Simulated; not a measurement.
Cell and atoms of amorphous Ge$_{48}$N$_{64}$:

```yaml
crystal:
  lattice:
    - [11.39835, -0.36070, -0.45031]
    - [-0.36070, 11.65655, -0.01358]
    - [-0.45031, -0.01358, 11.23912]
  atoms:
    - { symbol: Ge, position: [0.84488, 0.97356, 0.91357] }
    - { symbol: Ge, position: [0.14591, 0.55753, 0.71266] }
    - { symbol: Ge, position: [0.11144, 0.19702, 0.31187] }
    - { symbol: Ge, position: [0.41236, 0.64810, 0.75796] }
    - { symbol: Ge, position: [0.45424, 0.40963, 0.60126] }
    - { symbol: Ge, position: [0.94872, 0.76571, 0.30035] }
    - { symbol: Ge, position: [0.68608, 0.31305, 0.94872] }
    - { symbol: Ge, position: [0.90991, 0.73402, 0.80844] }
    - { symbol: Ge, position: [0.89839, 0.47874, 0.86894] }
    - { symbol: Ge, position: [0.78714, 0.46317, 0.12259] }
    - { symbol: Ge, position: [0.44892, 0.36733, 0.33343] }
    - { symbol: Ge, position: [0.59492, 0.04003, 0.96054] }
    - { symbol: Ge, position: [0.34105, 0.58325, 0.16787] }
    - { symbol: Ge, position: [0.74813, 0.04143, 0.66039] }
    - { symbol: Ge, position: [0.19670, 0.77343, 0.87762] }
    - { symbol: Ge, position: [0.88803, 0.84325, 0.52091] }
    - { symbol: Ge, position: [0.26709, 0.48757, 0.94159] }
    - { symbol: Ge, position: [0.11582, 0.96452, 0.44152] }
    - { symbol: Ge, position: [0.82065, 0.20528, 0.20695] }
    - { symbol: Ge, position: [0.05214, 0.94775, 0.73370] }
    - { symbol: Ge, position: [0.53738, 0.88292, 0.37908] }
    - { symbol: Ge, position: [0.04237, 0.13588, 0.06149] }
    - { symbol: Ge, position: [0.71391, 0.97344, 0.17475] }
    - { symbol: Ge, position: [0.46183, 0.64771, 0.38244] }
    - { symbol: Ge, position: [0.64448, 0.16732, 0.42114] }
    - { symbol: Ge, position: [0.41174, 0.88072, 0.12974] }
    - { symbol: Ge, position: [0.37200, 0.09827, 0.33693] }
    - { symbol: Ge, position: [0.55543, 0.56820, 0.98433] }
    - { symbol: Ge, position: [0.38335, 0.92581, 0.79311] }
    - { symbol: Ge, position: [0.80259, 0.31578, 0.65178] }
    - { symbol: Ge, position: [0.05788, 0.38879, 0.12053] }
    - { symbol: Ge, position: [0.68286, 0.67866, 0.22941] }
    - { symbol: Ge, position: [0.41848, 0.23465, 0.88798] }
    - { symbol: Ge, position: [0.23011, 0.01412, 0.96465] }
    - { symbol: Ge, position: [0.96750, 0.58008, 0.53905] }
    - { symbol: Ge, position: [0.07142, 0.29860, 0.82364] }
    - { symbol: Ge, position: [0.33705, 0.84136, 0.56205] }
    - { symbol: Ge, position: [0.22440, 0.74716, 0.30812] }
    - { symbol: Ge, position: [0.79562, 0.72149, 0.03566] }
    - { symbol: Ge, position: [0.48886, 0.11686, 0.62414] }
    - { symbol: Ge, position: [0.96247, 0.36725, 0.42663] }
    - { symbol: Ge, position: [0.73413, 0.42165, 0.37305] }
    - { symbol: Ge, position: [0.28752, 0.24950, 0.12127] }
    - { symbol: Ge, position: [0.05314, 0.63540, 0.07091] }
    - { symbol: Ge, position: [0.22740, 0.48907, 0.44564] }
    - { symbol: Ge, position: [0.67023, 0.53042, 0.73440] }
    - { symbol: Ge, position: [0.03747, 0.17838, 0.60073] }
    - { symbol: Ge, position: [0.27840, 0.12939, 0.71112] }
    - { symbol: N, position: [0.46591, 0.51622, 0.26408] }
    - { symbol: N, position: [0.26361, 0.63633, 0.83241] }
    - { symbol: N, position: [0.55558, 0.94061, 0.08225] }
    - { symbol: N, position: [0.72555, 0.18457, 0.57916] }
    - { symbol: N, position: [0.35431, 0.00905, 0.63488] }
    - { symbol: N, position: [0.88661, 0.58257, 0.04352] }
    - { symbol: N, position: [0.55363, 0.97266, 0.81342] }
    - { symbol: N, position: [0.28468, 0.60635, 0.34910] }
    - { symbol: N, position: [0.87307, 0.02742, 0.76539] }
    - { symbol: N, position: [0.34702, 0.38013, 0.45948] }
    - { symbol: N, position: [0.60197, 0.33438, 0.39896] }
    - { symbol: N, position: [0.96757, 0.90505, 0.38449] }
    - { symbol: N, position: [0.16098, 0.43414, 0.81583] }
    - { symbol: N, position: [0.89614, 0.69478, 0.44750] }
    - { symbol: N, position: [0.25449, 0.55630, 0.59520] }
    - { symbol: N, position: [0.58317, 0.74262, 0.31974] }
    - { symbol: N, position: [0.18174, 0.31670, 0.21972] }
    - { symbol: N, position: [0.40654, 0.22933, 0.24182] }
    - { symbol: N, position: [0.33522, 0.08626, 0.86724] }
    - { symbol: N, position: [0.32883, 0.32454, 0.97905] }
    - { symbol: N, position: [0.64098, 0.68522, 0.06584] }
    - { symbol: N, position: [0.65254, 0.45160, 0.01137] }
    - { symbol: N, position: [0.31461, 0.87833, 0.97638] }
    - { symbol: N, position: [0.81684, 0.77777, 0.19486] }
    - { symbol: N, position: [0.41348, 0.79494, 0.70461] }
    - { symbol: N, position: [0.54817, 0.56669, 0.51777] }
    - { symbol: N, position: [0.56687, 0.19993, 0.94780] }
    - { symbol: N, position: [0.63177, 0.61324, 0.57273] }
    - { symbol: N, position: [0.20472, 0.83456, 0.44990] }
    - { symbol: N, position: [0.41106, 0.23999, 0.70919] }
    - { symbol: N, position: [0.84876, 0.33911, 0.30591] }
    - { symbol: N, position: [0.75263, 0.04107, 0.01504] }
    - { symbol: N, position: [0.20748, 0.08240, 0.36826] }
    - { symbol: N, position: [0.80518, 0.30857, 0.07243] }
    - { symbol: N, position: [0.18210, 0.52945, 0.07947] }
    - { symbol: N, position: [0.82935, 0.59434, 0.77258] }
    - { symbol: N, position: [0.05219, 0.70349, 0.91695] }
    - { symbol: N, position: [0.84308, 0.43165, 0.52407] }
    - { symbol: N, position: [0.20433, 0.87671, 0.75270] }
    - { symbol: N, position: [0.95448, 0.27951, 0.69150] }
    - { symbol: N, position: [0.05021, 0.24394, 0.45357] }
    - { symbol: N, position: [0.42534, 0.96370, 0.27902] }
    - { symbol: N, position: [0.95980, 0.81529, 0.67858] }
    - { symbol: N, position: [0.05996, 0.49777, 0.43078] }
    - { symbol: N, position: [0.48709, 0.13107, 0.46361] }
    - { symbol: N, position: [0.07593, 0.72393, 0.21783] }
    - { symbol: N, position: [0.20662, 0.10390, 0.09259] }
    - { symbol: N, position: [0.81929, 0.81219, 0.90654] }
    - { symbol: N, position: [0.07686, 0.96465, 0.90637] }
    - { symbol: N, position: [0.14466, 0.19274, 0.73066] }
    - { symbol: N, position: [0.33947, 0.74667, 0.19243] }
    - { symbol: N, position: [0.66823, 0.97703, 0.44229] }
    - { symbol: N, position: [0.74474, 0.93833, 0.52831] }
    - { symbol: N, position: [0.05331, 0.27444, 0.98122] }
    - { symbol: N, position: [0.74247, 0.37750, 0.79540] }
    - { symbol: N, position: [0.40181, 0.56502, 0.01810] }
    - { symbol: N, position: [0.55338, 0.59649, 0.82281] }
    - { symbol: N, position: [0.05934, 0.02272, 0.58292] }
    - { symbol: N, position: [0.36439, 0.53395, 0.64937] }
    - { symbol: N, position: [0.74465, 0.53664, 0.26202] }
    - { symbol: N, position: [0.98004, 0.15395, 0.20625] }
    - { symbol: N, position: [0.99582, 0.99719, 0.98745] }
    - { symbol: N, position: [0.44658, 0.78919, 0.46991] }
    - { symbol: N, position: [0.59740, 0.03907, 0.71924] }
```

Methods: PBE, scalar-relativistic without spin-orbit coupling; r2SCAN, scalar-relativistic without spin-orbit coupling; HSE06, scalar-relativistic without spin-orbit coupling. Neutral PBE cell, which sets pressure and energy (the geometry was relaxed at the zone centre alone): sampling: a 2×2×2 Γ-centred mesh; Fermi-Dirac width 0.02 eV; no spin polarisation. Exact exchange is cut at the faces of this 11 Å cell, which leaves hybrid gaps a finite-size error.

Preparation: random packing, a CHGNet melt and quench, and a DFT relaxation. N atoms were pushed apart under 1.9 Å during the dynamics, to hinder bonds among them, yet the relaxed cell still holds two N-N bonds, which crystalline Ge3N4 lacks. The hot cell started wider than the set density and was brought back towards it in steps. It is the lowest in DFT energy of 4 quenches. It is a model cell: composition and starting density were chosen by hand, and all elements were melted together. No dispersion term was used. Its density started from a set value of 4.88 and ended at 4.89 g/cm³. The simulated quench (nominally 230 K/ps over its main leg) is rapid and tends to freeze in more defects than a deposited or slowly cooled glass has. A cell of this size samples the disorder only roughly. Volume and shape were free in the relaxation.

**Question.** Give the pressure, the energy against reference phases and the spacing of the highest filled and lowest empty levels.

**Answer.** 
* **Pressure on a 2×2×2 Γ-centred mesh**: 0.00 GPa
* **Largest force and stress component on that mesh (the relaxation ran on the zone centre alone)**: 0.15 eV/Å and 0.0 GPa
* **Energy relative to beta Ge3N4 (lowest mix at this level among the phases computed, not always the ambient ones)**: 0.344 eV/atom
* **Gap on a 2×2×2 Γ-centred mesh (PBE)**: 0.48 eV
* **Gap at the zone centre (PBE)**: 0.61 eV
* **Gap at the zone centre (r2SCAN)**: 0.75 eV
* **Gap at the zone centre (HSE06)**: 1.23 eV
* **Distance between the nearest levels spread over more than a fifth of the atoms or a third of the atoms of their main element (six at least) (PBE, zone centre)**: 0.61 eV

**Question.** At PBE and the zone centre, how localised are the states just below and above the Fermi level (participation number: the atoms over which a state spreads)?

**Answer.** The highest filled state is spread over 26.7 atoms' worth, largest on Ge19, with weights by element (charge in smoothed Voronoi cells) N 0.72, Ge 0.28. The lowest empty state is spread over 25.2 atoms' worth, largest on Ge25, with weights by element (charge in smoothed Voronoi cells) N 0.55, Ge 0.45.

Bonds are counted up to Ge-Ge 2.81 Å, Ge-N 2.44 Å, N-N 1.70 Å. Two cations that share two anions don't count as bonded, nor two that share one unless they lie closer than Ge-Ge 2.57 Å.

A PBE run started with 1 μB on atoms that lack a bond or may hold spare charge lost its moments; other starts weren't tried.
